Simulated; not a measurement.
**A computed series for MgTe: point defects**

Take an 8-atom supercell of MgTe in the wurtzite structure (space group P6_3mc, No. 186) at its relaxed geometry as the base.

```yaml
crystal:
  lattice:
    - [6.84131, -3.94983, 0.00000]
    - [2.28044, 3.94983, 0.00000]
    - [0.00000, 0.00000, 7.41276]
  atoms:
    - { symbol: Mg, position: [0.16667, 0.50000, 0.00099] }
    - { symbol: Mg, position: [0.66667, 0.00000, 0.00099] }
    - { symbol: Mg, position: [0.83333, 0.50000, 0.50099] }
    - { symbol: Mg, position: [0.33333, 0.00000, 0.50099] }
    - { symbol: Te, position: [0.16667, 0.50000, 0.62421] }
    - { symbol: Te, position: [0.66667, 0.00000, 0.62421] }
    - { symbol: Te, position: [0.83333, 0.50000, 0.12421] }
    - { symbol: Te, position: [0.33333, 0.00000, 0.12421] }
```

One neutral defect a cell, atoms relaxed at fixed cell. Displacements are counted after taking out the common shift of the host atoms.

Computed with PBEsol/PAW, scalar-relativistic without spin-orbit coupling, earlier PAW set.

| variant | pressure | largest displacement of a host atom from its site in the perfect cell |
|---|---|---|
| perfect supercell | 0.0 GPa | – |
| Te interstitial (started 2.79 Å from the nearest host atom) | 3.3 GPa | 1.25 Å |
| Mg on a Te site (antisite), symmetric start | -1.5 GPa | 0.98 Å |
| H interstitial (started 2.91 Å from the nearest host atom) | 0.1 GPa | [?] |
| O on a Te site, symmetric start | -5.8 GPa | 0.76 Å |

**Question.** Complete the table.

**Answer.** 
- H interstitial (started 2.91 Å from the nearest host atom), largest displacement of a host atom from its site in the perfect cell: 0.26 Å

The magnetic state of each defect cell is the one reached from the starting moments. The cell is small, so the values are those of an ordered compound at a high defect concentration; dilute-limit values will differ. The mesh was chosen for an insulator and is coarse for the gapless case. Defects with a symmetric start kept the site's symmetry and may sit on a saddle; the others started slightly shaken. Starting moments died away, wholly or in part, for Te interstitial (started 2.79 Å from the nearest host atom), Mg on a Te site (antisite) and O on a Te site; another magnetic solution may exist.
